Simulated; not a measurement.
# CdI2: isotropic strain −0.50 %

Take CdI2 in the CdI2 type structure (space group P-3m1, No. 164; a = 4.2422 Å, c = 6.8225 Å; layered, stacked along the Cartesian z axis) as the base.

The change: an isotropic linear strain of −0.50 %, atoms relaxed at fixed cell.

Level of theory: PBE-D3(BJ), PAW, 420 eV (spin-orbit coupling left out). Γ-centred 9×9×5 mesh, Fermi–Dirac width 0.05 eV. Gaps and band-edge positions are read on this mesh, which misses the zone-boundary points M and L; the true extrema can lie between its points, and the true gap can be smaller.

Space group: P-3m1 (No. 164) (base P-3m1 (No. 164))
Energy relative to the base (free energy F): +0.5 meV/atom
Pressure (mean of the normal stresses, compression positive): 0.30 GPa (base 0.00 GPa)
Band gap: 2.27 eV (base 2.30 eV)
Gap character: indirect, k = (0, 0.111, -0.200) in the run's primitive reciprocal basis → k = (0, 0.444, 0.400) in the run's primitive reciprocal basis (base indirect, k = (0, 0.111, -0.200) in the run's primitive reciprocal basis → k = (0, 0.444, 0.400) in the run's primitive reciprocal basis)
Smallest direct gap: 2.60 eV (base 2.57 eV)
Mean gap deformation potential ΔEg/Δln V: +1.7 eV
Width of the top valence band: 1.25 eV (base 1.18 eV)
Largest internal atomic displacement: 0.014 Å

Final structure:

```
CdI2
1.0
    4.22095     0.00000     0.00000
   -2.11047     3.65545     0.00000
    0.00000     0.00000     6.78837
Cd I
1 2
Direct
  0.00000   0.00000   0.00000
  0.33333   0.66667   0.25564
  0.66667   0.33333   0.74436
```

Spin-orbit coupling, missing from the scalar runs, can matter with I. Whether these cells are dynamically stable was not tested.
